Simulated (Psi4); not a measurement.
Psi4 1.11, unrestricted B3LYP/def2-svp: [CH2]CCC, charge 0, multiplicity 2, 13 atoms. The geometry is a generated start, not checked to be a minimum at this level.

| Property | Value |
|---|---|
| task | energy |
| method | b3lyp |
| basis | def2-svp |
| memory | 3 GB |
| maxiter | 100 |
| keys of the molecule block | symmetry c1 |
| scf_type | df (default) |
| e_convergence | 1e-06 (default) |
| d_convergence | 1e-06 (default) |
| dft_radial_points | 75 (default) |
| dft_spherical_points | 302 (default) |
| basis functions | 101 |
| grid points | 277312 |

```xyz
13

C      2.0132     0.4780     0.1168
C      0.6190     0.5556    -0.3417
C     -0.2965    -0.4584     0.3881
C     -1.7194    -0.4036    -0.1428
H      2.6120    -0.3750    -0.1336
H      2.4064     1.1831     0.8223
H      0.2185     1.5589    -0.1812
H      0.5578     0.3243    -1.4115
H      0.1134    -1.4623     0.2556
H     -0.2897    -0.2335     1.4563
H     -2.3519    -1.1137     0.3850
H     -2.1385     0.5918    -0.0095
H     -1.7443    -0.6452    -1.2037
```

Charge 0 and multiplicity 2 are set for this test and not shown to be the ground state.

With the defaults (diis = true, scf_initial_accelerator = adiis, damping_percentage = 0, diis_max_vecs = 10, guess = auto, which took SAD, level_shift = 0, level_shift_cutoff = 0.01, soscf = false) it converges in 9 SCF iterations. One run each on 2 threads, with these changes:
- guess = gwh
- guess = core
- diis_max_vecs = 6
- level_shift = 0.1, level_shift_cutoff = 0.001
- guess = huckel
- level_shift = 0.5, level_shift_cutoff = 0.001
- soscf = true
- guess = sap
- diis = false, scf_initial_accelerator = none, damping_percentage = 60

Which runs fail or end elsewhere than the default run?

No convergence: diis = false, scf_initial_accelerator = none, damping_percentage = 60 (the run ends without SCF convergence in 100 iterations). The rest reach the solution of the defaults.

| setting | SCF iterations | JK calls | end |
|---|---|---|---|
| soscf = true | 6 | 17 | same solution |
| the defaults | 9 | 10 | same solution |
| diis_max_vecs = 6 | 9 | 10 | same solution |
| level_shift = 0.5, level_shift_cutoff = 0.001 | 9 | 10 | same solution |
| level_shift = 0.1, level_shift_cutoff = 0.001 | 9 | 10 | same solution |
| guess = huckel | 10 | 20 | same solution |
| guess = sap | 11 | 11 | same solution |
| guess = gwh | 12 | 12 | same solution |
| guess = core | 14 | 14 | same solution |
| diis = false, scf_initial_accelerator = none, damping_percentage = 60 | 100 | 101 | no convergence |

An SOSCF iteration holds several JK calls; a Hückel guess adds calls on atoms.
